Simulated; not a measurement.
Defect migration in TiO2 (Pbcn): Ti vacancy, charge state -4. Method: PBE, PAW (plane waves to 420 eV).

96-site cell at the relaxed PBE lattice, the Γ point alone, smearing 0.01 eV, spin-restricted, no finite-size correction. Energies are static. The charge state is imposed; whether it is stable for some Fermi level was not computed. Forms of the defect that were not tried may lie lower.

Barriers: single points on a 2×2×2 k-point mesh shifted by half a step at the bands' geometries.

Relaxed starting cell (atoms counted from 1):

```
CELL_PARAMETERS angstrom
      9.15828     0.00000     0.00000
      0.00000    11.14777     0.00000
      0.00000     0.00000     9.84642
ATOMIC_POSITIONS crystal
  Ti 0.24974 0.33753 0.87500
  Ti 0.24994 0.83670 0.37504
  Ti 0.24997 0.83820 0.87503
  Ti 0.74972 0.33755 0.37505
  Ti 0.74979 0.34111 0.87504
  Ti 0.74988 0.83285 0.37512
  Ti 0.74989 0.83844 0.87508
  Ti 0.24746 0.17394 0.14065
  Ti 0.25237 0.17411 0.60926
  Ti 0.24746 0.66049 0.12286
  Ti 0.25221 0.66050 0.62717
  Ti 0.75089 0.16146 0.12104
  Ti 0.74887 0.16145 0.62921
  Ti 0.75658 0.66443 0.13146
  Ti 0.74312 0.66450 0.61860
  Ti 0.00297 0.40994 0.12660
  Ti 0.00232 0.41262 0.61956
  Ti 0.00021 0.91450 0.12633
  Ti 0.00134 0.91482 0.62640
  Ti 0.49722 0.41257 0.13038
  Ti 0.49667 0.40999 0.62359
  Ti 0.49862 0.91477 0.12368
  Ti 0.49962 0.91449 0.62384
  Ti 0.99684 0.08746 0.37439
  Ti 0.00868 0.08996 0.87055
  Ti 0.01042 0.57686 0.38410
  Ti 0.99401 0.58890 0.87314
  Ti 0.50289 0.08743 0.37576
  Ti 0.49117 0.09016 0.87952
  Ti 0.48927 0.57685 0.36592
  Ti 0.50570 0.58892 0.87691
  O  0.36412 0.31028 0.04066
  O  0.37441 0.30247 0.55759
  O  0.36389 0.81025 0.04036
  O  0.36476 0.81004 0.54138
  O  0.86132 0.31058 0.03963
  O  0.86420 0.30972 0.53956
  O  0.86557 0.81251 0.04027
  O  0.86378 0.81103 0.54199
  O  0.12619 0.18017 0.46489
  O  0.13732 0.18793 0.95511
  O  0.13766 0.69122 0.46016
  O  0.13514 0.69064 0.95940
  O  0.63701 0.18960 0.45983
  O  0.63464 0.19110 0.95996
  O  0.63639 0.69059 0.45876
  O  0.63554 0.69221 0.95855
  O  0.39665 0.45001 0.28339
  O  0.38463 0.43963 0.79152
  O  0.38632 0.93681 0.29068
  O  0.38499 0.93973 0.79103
  O  0.88449 0.43893 0.29055
  O  0.88526 0.44323 0.79318
  O  0.88533 0.93814 0.29082
  O  0.88473 0.93918 0.79061
  O  0.11352 0.05802 0.21036
  O  0.11309 0.05921 0.70856
  O  0.11400 0.55928 0.20831
  O  0.11512 0.56202 0.71142
  O  0.61760 0.05795 0.20819
  O  0.61328 0.06037 0.70921
  O  0.61868 0.56208 0.20682
  O  0.61467 0.56347 0.71112
  O  0.10303 0.44994 0.46657
  O  0.11504 0.43962 0.95856
  O  0.11340 0.93685 0.45932
  O  0.11477 0.93978 0.95900
  O  0.61522 0.43904 0.45959
  O  0.61447 0.44329 0.95689
  O  0.61436 0.93820 0.45924
  O  0.61495 0.93930 0.95931
  O  0.38658 0.05934 0.04134
  O  0.38617 0.05806 0.53966
  O  0.38456 0.56204 0.03866
  O  0.38570 0.55936 0.54179
  O  0.88640 0.06046 0.04083
  O  0.88207 0.05796 0.54182
  O  0.88498 0.56347 0.03892
  O  0.88104 0.56201 0.54328
  O  0.12527 0.30235 0.19224
  O  0.13557 0.31035 0.70937
  O  0.13494 0.81001 0.20861
  O  0.13585 0.81027 0.70972
  O  0.63545 0.30973 0.21051
  O  0.63829 0.31049 0.71043
  O  0.63592 0.81110 0.20805
  O  0.63417 0.81245 0.70975
  O  0.37344 0.18007 0.28512
  O  0.36242 0.18795 0.79476
  O  0.36201 0.69123 0.28991
  O  0.36454 0.69069 0.79068
  O  0.86265 0.18956 0.29017
  O  0.86503 0.19101 0.79007
  O  0.86332 0.69051 0.29130
  O  0.86414 0.69215 0.79151
```
Cell charge -4.

End state 1 differs by these moves (Å; atoms that move under 0.08 Å are left out):

```json
[
 {"atom": "1", "element": "Ti", "Δx": "0.03", "Δy": "-0.12", "Δz": "-0.16"},
 {"atom": "6", "element": "Ti", "Δx": "0.06", "Δy": "0.04", "Δz": "0.06"},
 {"atom": "7", "element": "Ti", "Δx": "-0.06", "Δy": "-0.03", "Δz": "-0.07"},
 {"atom": "8", "element": "Ti", "Δx": "0.02", "Δy": "-0.12", "Δz": "-0.16"},
 {"atom": "9", "element": "Ti", "Δx": "-0.04", "Δy": "1.70", "Δz": "-2.16"},
 {"atom": "14", "element": "Ti", "Δx": "-0.06", "Δy": "-0.02", "Δz": "-0.07"},
 {"atom": "15", "element": "Ti", "Δx": "0.07", "Δy": "0.04", "Δz": "0.06"},
 {"atom": "16", "element": "Ti", "Δx": "0.06", "Δy": "0.01", "Δz": "-0.06"},
 {"atom": "19", "element": "Ti", "Δx": "0.09", "Δy": "0.10", "Δz": "0.07"},
 {"atom": "22", "element": "Ti", "Δx": "0.07", "Δy": "-0.03", "Δz": "0.03"},
 {"atom": "23", "element": "Ti", "Δx": "-0.09", "Δy": "0.10", "Δz": "-0.08"},
 {"atom": "26", "element": "Ti", "Δx": "-0.09", "Δy": "0.10", "Δz": "-0.08"},
 {"atom": "27", "element": "Ti", "Δx": "0.07", "Δy": "-0.03", "Δz": "0.03"},
 {"atom": "29", "element": "Ti", "Δx": "0.05", "Δy": "0.01", "Δz": "-0.06"},
 {"atom": "30", "element": "Ti", "Δx": "0.09", "Δy": "0.10", "Δz": "0.07"},
 {"atom": "33", "element": "O", "Δx": "-0.01", "Δy": "0.20", "Δz": "-0.22"},
 {"atom": "40", "element": "O", "Δx": "-0.01", "Δy": "0.20", "Δz": "-0.23"},
 {"atom": "48", "element": "O", "Δx": "-0.09", "Δy": "-0.10", "Δz": "0.08"},
 {"atom": "57", "element": "O", "Δx": "-0.09", "Δy": "-0.09", "Δz": "0.08"},
 {"atom": "64", "element": "O", "Δx": "0.10", "Δy": "-0.08", "Δz": "-0.06"},
 {"atom": "73", "element": "O", "Δx": "0.10", "Δy": "-0.08", "Δz": "-0.06"},
 {"atom": "80", "element": "O", "Δx": "0.11", "Δy": "0.12", "Δz": "0.12"},
 {"atom": "81", "element": "O", "Δx": "-0.08", "Δy": "0.11", "Δz": "0.05"},
 {"atom": "88", "element": "O", "Δx": "-0.08", "Δy": "0.11", "Δz": "0.05"},
 {"atom": "89", "element": "O", "Δx": "0.11", "Δy": "0.11", "Δz": "0.12"}
]
```

Question: What forward and backward barriers to end state 1 does PBE, PAW give?

Answer: forward 1.78 eV, backward 1.78 eV; at the saddle point atom 9 has neighbours O at 1.78, O at 1.79, O at 1.87, O at 1.97 Å. The saddle point's order was not checked.
